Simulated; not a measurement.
Substrate model: C(100) 2x1 dimer surface, 2 rows of 3 dimers, 6 layers, bottom layer H-capped and fixed; cell 10.1 x 7.5 Å; about 4 Å thick over the host's atoms, 24 atoms held. The numbers are results of PBE-D3(BJ) (plane waves to 420 eV, PAW), not measurements. k mesh 1 x 2 x 1. Some slab states were started with spin and the others were run without it. A thicker slab, a larger cell or a denser mesh can move such energies by a tenth of an eV or more. Energies are static: no zero-point or thermal part. Each state was relaxed from one prepared geometry.

One Ge2H6 a cell is brought to C(100)-2x1. Relaxed result near the molecule:

```
atom     x (Å)   y (Å)  z (Å)
------  ------  ------  -----
C(0)    11.249   8.174  6.270
C(5)     4.404   9.433  4.690
C(30)   10.769   6.916  5.573
C(33)    4.403   6.916  4.699
C(42)    6.078   8.184  6.360
C(43)    7.739   8.178  6.375
C(44)    5.741   9.433  5.542
C(45)    8.095   9.432  5.550
C(56)    6.094  10.684  6.363
C(57)    7.744  10.689  6.354
C(58)    5.740  11.949  5.561
C(59)    8.094  11.945  5.547
C(61)    9.429  11.946  4.695
C(70)    6.118   5.664  6.365
C(71)    7.722   5.650  6.358
C(72)    5.739   6.920  5.563
C(73)    8.093   6.917  5.564
Ge(a0)   6.927   5.357  8.245
Ge(a1)   8.343   8.037  8.240
H(a2)    8.106   9.294  9.103
H(a3)    9.701   7.395  8.537
H(a4)    8.190  10.704  7.357
H(a5)    5.653  10.668  7.370
H(a6)    7.175   7.090  8.887
H(a7)    5.628   8.187  7.362
```

### Question
What is the energy change on arrival against the free Ge2H6 and the slab before, and how much of it is dispersion?

### Answer
-8.49 eV (negative: bound); the D3 term gives -0.86 eV of it. Bonds to the surface: C(42)-H(a7) 1.10 Å, C(43)-Ge(a1) 1.97 Å, C(56)-H(a5) 1.10 Å, C(57)-H(a4) 1.10 Å, C(70)-Ge(a0) 2.07 Å, C(71)-Ge(a0) 2.07 Å. The molecule has come apart: three H atoms sit on C instead of Ge and the Ge-Ge bond has broken. The relaxation was started with one Ge-H bond already split, its H and Ge both placed on C, so it doesn't show that an intact molecule would come apart by itself. The energy is thus that of dissociative adsorption, not of an intact Ge2H6 on the surface, and one relaxation doesn't show whether a barrier lies on the way.
